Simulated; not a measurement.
Unnamed-code run on SrZn₅ (P6/mmm, 6 atoms in the cell): self-consistent single point.

Computed with LDA (PW92), PAW files made with PBE (plane waves; the unnamed code).

```yaml
crystal:
  lattice:
    - [5.48629, 0.00000, 0.00000]
    - [-2.74315, 4.75127, 0.00000]
    - [0.00000, 0.00000, 4.19856]
  atoms:
    - { symbol: Sr, position: [0.00000, 0.00000, 0.00000] }
    - { symbol: Zn, position: [0.66667, 0.33333, 0.00000] }
    - { symbol: Zn, position: [0.33333, 0.66667, 0.00000] }
    - { symbol: Zn, position: [0.50000, 0.00000, 0.50000] }
    - { symbol: Zn, position: [0.50000, 0.50000, 0.50000] }
    - { symbol: Zn, position: [0.00000, 0.50000, 0.50000] }
```

Reference input (self-consistent single point, DFT, PBEsol, plane waves, PAW files made with PBE): kpoints.mp_grid.grid = 5 5 5; hamiltonian.xc = pbesol; hamiltonian.pseudopotentials = {kind: paw} (the program's default PAW files); scf.occupations.method = fermi_dirac; scf.occupations.width = 0.1 eV. This run's input differs from it in these lines:

Unnamed-code input:
```diff
@@ -16,3 +16,3 @@
 hamiltonian:
-  xc: pbesol
+  xc: lda
   pseudopotentials: { paw: { folder: ./paw }, kind: paw }
```

Log, with long lists cut:

```
SCF iter   1: F=—  HF=-19679.692636 eV  |F-HF|=—  |Δ(HF+E_count)|=         —  Δρ=9.38e-2  dr2=1.01e1  ethr=3.10e-3  ⟨swp⟩=9.2  Hψ=3422  notcnv=0  defer=1
all-band conjugate gradients solve this SCF's bands
preconditioner: auto → Kerker (q_TF=auto, 2.532 Å⁻¹)
SCF iter   2: F=—  HF=-19677.675505 eV  |F-HF|=—  |Δ(HF+E_count)|=    2.02e0  Δρ=3.35e-2  dr2=1.37e0  ethr=3.10e-3  ⟨swp⟩=3.1  Hψ=1397  notcnv=0  defer=4
   [... lines left out ...]
SCF iter   7: F=—  HF=-19676.896881 eV  |F-HF|=—  |Δ(HF+E_count)|=   9.57e-4  Δρ=8.01e-4  dr2=4.74e-4  ethr=4.31e-6  ⟨swp⟩=2.0  Hψ=1095  notcnv=0  defer=3
SCF iter   8: F=—  HF=-19676.896754 eV  |F-HF|=—  |Δ(HF+E_count)|=   1.27e-4  Δρ=1.50e-4  dr2=1.87e-5  ethr=6.77e-7  ⟨swp⟩=2.0  Hψ=1076  notcnv=0  defer=3
SCF iter   9: F=—  HF=-19676.896751 eV  |F-HF|=—  |Δ(HF+E_count)|=   3.06e-6  Δρ=6.31e-5  dr2=3.77e-6  ethr=2.68e-8  ⟨swp⟩=2.4  Hψ=1167  notcnv=0  defer=3
SCF iter  10: F=-19676.896750 eV  HF=-19676.896750 eV  |F-HF|=4.72e-8  |Δ(HF+E_count)|=   5.95e-7  Δρ=5.24e-6  dr2=8.19e-8  ethr=1.43e-10  ⟨swp⟩=8.1  Hψ=3843  notcnv=0
SCF 1 converged in 10 iterations: F = -19676.896750 eV  dr2 = 8.19e-8
Free energy (F): -19676.896750 eV
Internal energy: -19676.798350 eV  (E = F + TS)
E sigma→0 (E₀):  -19676.847550 eV
Entropy (-TS):   -0.098400 eV (-16.400 meV/atom)
Fermi energy:    9.623066 eV
--- Forces (eV/Å), atoms counted from 1 ---
  atom   1  Sr     0.00000000    -0.00000000     0.00000000
   [... zero for the other atoms too ...]
--- Stress (GPa, compression-positive) ---
       -4.155839       0.000000      -0.000000
        0.000000      -4.155839      -0.000000
       -0.000000      -0.000000      -4.694726
  P = ⅓ Tr σ = -4.3355 GPa (-43.355 kbar)
  The stress holds the Pulay correction. Without it, at fixed plane waves, as pw.x and ABINIT print it: P = -4.3729 GPa
```

The run converged in 10 iterations. Against the reference run the pressure goes from -1.34 to -4.34 GPa.

The starting cell comes from a database of computed structures (which also holds hypothetical and non-ambient phases and stackings), without a prior relaxation at this level. With a pressure of about -4 GPa the cell is away from its equilibrium volume at this level. The unnamed code's pressure includes its estimate of the finite-basis (Pulay) stress.
